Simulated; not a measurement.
SrSnO₃ (Pm-3m, No. 221, 5 atoms in the cell; start mp-546973; a measured phase of this formula has another space group), treated with r²SCAN-D4 (PAW).

Numerical settings: plane-wave cutoff 500 eV, 10×10×10 k mesh, gaussian smearing 0.02 eV, scalar-relativistic PAW data made under PBE.

Cell (relaxed at this level):

```xyz
5
Lattice="4.0524 0.0000 0.0000 0.0000 4.0524 0.0000 0.0000 0.0000 4.0524" Properties=species:S:1:pos:R:3 pbc="T T T"
Sr     2.0262     2.0262     2.0262
Sn     0.0000     0.0000     0.0000
O      2.0262     0.0000     0.0000
O      0.0000     2.0262     0.0000
O      0.0000     0.0000     2.0262
```

**Question.** Predict the band gap.

**Answer.** 
band gap: 2.28 eV (on the SCF k mesh)

Note: the relaxation could not lower the start's symmetry, so the cell can be a saddle point above a distorted one.

Spin–orbit coupling is not included.

The computed numbers hold no vibrational or temperature effects.

A start named mp-… is a Materials Project structure, which need not be a measured phase.
